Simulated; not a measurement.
System: Au-vacancy pair (Au on one host Cu site, one Cu site vacant) in fcc Cu (neutral cell). The step: direct exchange of Au with the vacancy (Au-vacancy distance between ideal sites 2.57 Å throughout); the atom moves 2.30 Å along (0.00, 0.45, 0.45) of the unit cell; the moving atom starts with neighbours 4 Cu at 2.59, 2 Cu at 2.63, 4 Cu at 2.67, Cu at 2.72 Å and ends with 4 Cu at 2.59, 2 Cu at 2.63, 4 Cu at 2.67, Cu at 2.72 Å. DFT values are from the program (plane-wave PAW, 420 eV unless said) in a cell of 32 host sites, spin-restricted, static, with no finite-size correction. Forms of the defect that were not tried may lie lower. For the PBE band: the saddle point's order was not checked, and it lies on a symmetry element of the cell, where a band can be held. The 2×2×2 mesh is too coarse for this barrier: at the same geometries the 4×4×4 mesh raises the PBE value from 0.54 to 0.76 eV. The r2SCAN value is therefore to be compared only with PBE on the 2×2×2 mesh, not taken as a converged barrier.

```csv
Level,Forward barrier (eV),Cost of the band or of the saddle's single point
"CHGNet universal potential (has no charge state), its own band",0.47,-
"PBE, a 2×2×2 k-point mesh shifted by half a step, band relaxed",0.54,around 14 core-minutes (rough)
"PBE, a 4×4×4 k-point mesh shifted by half a step, same geometries",0.76,very roughly 6 core-minutes
"r2SCAN at 500 eV, a 2×2×2 k-point mesh shifted by half a step, same geometries",0.55,about 2.3 core-minutes (a rough figure)
```

The program is a code for electronic structure.
